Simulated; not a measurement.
TeO2 (P4₁2₁2, No. 92) was calculated with LDA (plane waves, PAW).

Numerical settings: plane-wave cutoff 500 eV, 8×8×6 k mesh (along the axes of the cell as run), gaussian smearing 0.02 eV, scalar-relativistic PAW data made under PBE.

Cell (relaxed at this level):

O₂Te is taken in the tetragonal space group P4₁2₁2 (No. 92), Pearson symbol tP12. Conventional cell: a = b = 4.744 Å, c = 7.372 Å, α = β = γ = 90.00°. Te on 4a sees 2 O at 1.909 Å and 2 O at 2.114 Å. O on 8b is surrounded by 1 Te at 1.909 Å and 1 Te at 2.114 Å (bent). (Neighbours: up to the widest gap in distance over summed covalent radii, below 1.35, at either atom.)

Give the computed band gap.


- band gap: 2.93 eV (on the SCF k mesh)

Note: the volume lies 6 % below that of the published cell.

Spin–orbit coupling is not included.

Static lattice: no zero-point or thermal effects.

The program is a quantum-chemistry and plane-wave code.
